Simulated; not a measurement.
# (Zr,Ti)SiO4: Ti3ZrO16Si4

A 48-atom cell of (Zr,Ti)SiO4 started in the zircon structure, site fractions Zr 0.250, Ti 0.750, short-range order 0.00 in the first shell of the mixed sites (0 is random, a negative value favours unlike neighbours), space group C2/m at the end, an ordered arrangement that its symmetry holds.

Level of theory: PBE (plane waves to 420 eV, PAW). Spin–orbit coupling is left out; the runs are not spin-polarised; PBE gaps are too small against experiment. Its k-point mesh 4×3×3, Fermi–Dirac width 0.01 eV.

* **volume per atom**: 10.26 Å³
* **O–Ti bonds**: 2.126 Å on average, from 1.943 to 2.333 (48)
* **O–Si bonds**: 1.636 Å on average, from 1.626 to 1.642 (32)
* **O–Zr bonds**: 2.193 Å on average, from 2.103 to 2.289 (16)
* **Si–Ti bonds**: 2.982 Å on average, from 2.960 to 3.003 (12)
* **check of the structure type**: not passed: over a tenth of the atoms count other neighbours than the ideal type within 1.2 times their shortest bond (scaled by covalent radii), so no mixing enthalpy is given
* **PBE gap over the mesh and listed points off it**: 2.60 eV

```xyz
48
Lattice="6.4180 0.0000 5.9636 0.0059 -6.4217 -5.9702 0.0059 6.4217 -5.9702" Properties=species:S:1:pos:R:3 pbc="T T T"
Ti     0.0148     0.0000    -5.9673
Ti     3.2153    -3.2294    -2.9935
Zr    -0.0256     0.0000     0.0008
Ti     3.2153     3.2294    -2.9935
Ti     0.0040     3.1924    -4.4725
Zr     3.2390     0.0000    -1.4967
Ti     0.0040    -3.1924    -4.4725
Ti     3.2104     0.0000    -7.4688
Si     3.1473     0.0000    -4.4779
Si     0.0088    -3.1476    -7.4751
Si     3.2681     0.0000     1.5124
Si     0.0088     3.1476    -7.4751
Si    -0.0547     0.0000    -3.0082
Si     3.2105    -3.2742     0.0091
Si     0.0778     0.0000    -8.9582
Si     3.2105     3.2742     0.0091
O      3.2067     1.9301    -7.0537
O      0.0217    -1.2323   -10.0389
O      3.2173     2.0922    -1.1179
O     -0.0226    -1.2365    -4.0748
O      4.3379     0.0000    -5.5849
O      1.2210     3.2344    -2.6048
O      4.4891     0.0000     0.4211
O      1.2210    -3.2344    -2.6048
O      6.3954     1.2365     1.8887
O      3.2173    -2.0922    -1.1179
O      6.4397     1.2323    -4.0754
O      3.2067    -1.9301    -7.0537
O      1.9090     0.0000    -5.5331
O      5.2052    -3.2011    -2.6053
O      2.0644     0.0000     0.4124
O      5.2052     3.2011    -2.6053
O      3.2035     1.2323    -3.3972
O      0.0185    -1.9301    -6.3824
O      3.2419    -5.1852    -3.3911
O      0.0020     4.3296    -6.3481
O      1.1490     0.0000    -1.9082
O      4.4321    -3.2206     1.1029
O      1.3162     0.0000    -7.9030
O      4.4321     3.2206     1.1029
O      3.2035    -1.2323    -3.3972
O      0.0020    -4.3296    -6.3481
O      3.2419     5.1852    -3.3911
O      0.0185     1.9301    -6.3824
O      1.9983     3.1873    -4.8612
O      5.3052     0.0000    -1.8877
O      1.9983    -3.1873    -4.8612
O      5.1423     0.0000     4.0466
```
